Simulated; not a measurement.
Worked example: self-consistent single point of WSi2 (I4mm, 3 atoms in the cell) in the unnamed code.

Computed with PBE (plane waves, PAW; the unnamed code).

```
CELL_PARAMETERS angstrom
     -1.60018     1.60018     3.90326
      1.60018    -1.60018     3.90326
      1.60018     1.60018    -3.90326
ATOMIC_POSITIONS crystal
  Si 0.67141 0.67141 0.00000
  Si 0.33500 0.33500 0.00000
  W  0.00000 0.00000 0.00000
```

Reference input (self-consistent single point, DFT, PBE, plane waves, default PAW files): basis.ecutwfc = 30.9 Ry; kpoints.mp_grid.grid = 14 14 14; hamiltonian.xc = pbe; hamiltonian.pseudopotentials = {kind: paw} (the program's default PAW files); scf.occupations.method = gaussian; scf.occupations.width = 0.0073 Ry. This run's input differs from it in these lines:

Unnamed-code input:
```diff
@@ -14,3 +14,3 @@
   mp_grid:
-    grid: [14, 14, 14]
+    grid: [23, 23, 23]
 hamiltonian:
@@ -21,3 +21,3 @@
   occupations:
-    method: gaussian
+    method: fermi_dirac
     width: 0.0073 Ry
```

Output (repeated stretches shortened):

```
SCF iter   1: F=—  HF=-11657.434658 eV  |F-HF|=—  |Δ(HF+E_count)|=         —  Δρ=3.43e-3  dr2=2.49e-3  ethr=1.77e-3  ⟨swp⟩=5.0  Hψ=81321  notcnv=0
all-band conjugate gradients solve this SCF's bands
preconditioner: auto → Kerker (q_TF=auto, 2.470 Å⁻¹)
SCF iter   2: F=—  HF=-11657.434846 eV  |F-HF|=—  |Δ(HF+E_count)|=   1.88e-4  Δρ=1.97e-3  dr2=9.99e-4  ethr=1.13e-5  ⟨swp⟩=1.0  Hψ=21541  notcnv=0
SCF iter   3: F=—  HF=-11657.434861 eV  |F-HF|=—  |Δ(HF+E_count)|=   1.45e-5  Δρ=2.00e-4  dr2=1.65e-5  ethr=4.54e-6  ⟨swp⟩=2.1  Hψ=19496  notcnv=0
SCF iter   4: F=—  HF=-11657.434861 eV  |F-HF|=—  |Δ(HF+E_count)|=   5.55e-7  Δρ=6.96e-5  dr2=1.49e-6  ethr=7.49e-8  ⟨swp⟩=2.2  Hψ=20132  notcnv=0
SCF iter   5: F=—  HF=-11657.434861 eV  |F-HF|=—  |Δ(HF+E_count)|=   9.84e-8  Δρ=1.94e-5  dr2=1.78e-7  ethr=6.75e-9  ⟨swp⟩=2.1  Hψ=20276  notcnv=0
SCF iter   6: F=-11657.434861 eV  HF=-11657.434861 eV  |F-HF|=1.02e-8  |Δ(HF+E_count)|=   2.50e-8  Δρ=4.32e-6  dr2=1.39e-8  ethr=4.55e-10  ⟨swp⟩=4.2  Hψ=47257  notcnv=0
SCF 1 converged in 6 iterations: F = -11657.434861 eV  dr2 = 1.39e-8
Free energy (F): -11657.434861 eV
Internal energy: -11657.424049 eV  (E = F + TS)
E sigma→0 (E₀):  -11657.429455 eV
Entropy (-TS):   -0.010812 eV (-3.604 meV/atom)
Fermi energy:    16.983111 eV
--- Forces (eV/Å), atoms counted from 1 ---
  atom   1  Si     0.00000000     0.00000000    -0.57236353
  atom   2  Si    -0.00000000     0.00000000     0.17536008
  atom   3  W     -0.00000000     0.00000000     0.39699771
--- Stress (GPa, compression-positive) ---
        5.473238       0.000000      -0.000000
        0.000000       5.473238       0.000000
       -0.000000      -0.000000       6.194787
  P = ⅓ Tr σ = 5.7138 GPa (57.138 kbar)
  The stress holds the Pulay correction. Without it, at fixed plane waves, as pw.x and ABINIT print it: P = 5.6647 GPa
```

The run converged in 6 iterations. Against the reference run the free energy drops by 1.5 meV/atom, the pressure hardly changes (5.66 to 5.71 GPa) and the largest force goes from 0.586 to 0.572 eV/Å.

The starting cell has typed, rounded lattice constants, without a prior relaxation at this level. Its lattice was rescaled by up to half a per cent. One atom was moved a little off its site on purpose. Spin polarisation is off. With a pressure of about 6 GPa the cell is away from its equilibrium volume at this level. The unnamed code's pressure includes its estimate of the finite-basis (Pulay) stress.

Cost on one core of a shared machine: roughly 70 s.
